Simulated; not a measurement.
Take a 16-atom supercell of Cu₃Au in the Cu3Au type structure (space group Pm-3m, No. 221) at its relaxed geometry as the base.

```
Cu3Au
1.0
    3.71349    -3.71349    -3.71349
   -3.71349     3.71349    -3.71349
    3.71349     3.71349     3.71349
Cu Au
12 4
Direct
  0.25000   0.50000   0.25000
  0.75000   0.00000   0.25000
  0.75000   0.50000   0.75000
  0.25000   0.00000   0.75000
  0.75000   0.75000   0.50000
  0.25000   0.25000   0.50000
  0.25000   0.75000   0.00000
  0.75000   0.25000   0.00000
  0.50000   0.25000   0.25000
  0.00000   0.75000   0.25000
  0.00000   0.25000   0.75000
  0.50000   0.75000   0.75000
  0.50000   0.50000   0.00000
  0.00000   0.00000   0.00000
  0.00000   0.50000   0.50000
  0.50000   0.00000   0.50000
```

All numbers come from DFT with PBEsol, PAW potentials and a 420 eV plane-wave cutoff, no spin-orbit coupling.

Base values:

The pressure is -0.1 GPa and the mean distance from the defect site to its nearest host atoms comes out as 2.63 Å.

One thing is altered: one Cu atom is replaced by Bi, atoms relaxed at fixed cell, starting from a slightly rattled geometry.

Question: Predict the new largest displacement of a host atom from its site in the perfect cell, pressure and mean distance from the defect site to its nearest host atoms.

Answer: The largest displacement of a host atom from its site in the perfect cell comes out as 0.14 Å; the pressure increases by 14.2 GPa to 14.1 GPa; the mean distance from the defect site to its nearest host atoms rises by 0.09 Å, from 2.63 Å to 2.72 Å.

The cell is small, so the values are those of an ordered compound at a high defect concentration; dilute-limit values will differ. All final runs are without spin polarisation. The defect cell is not spin-polarised.
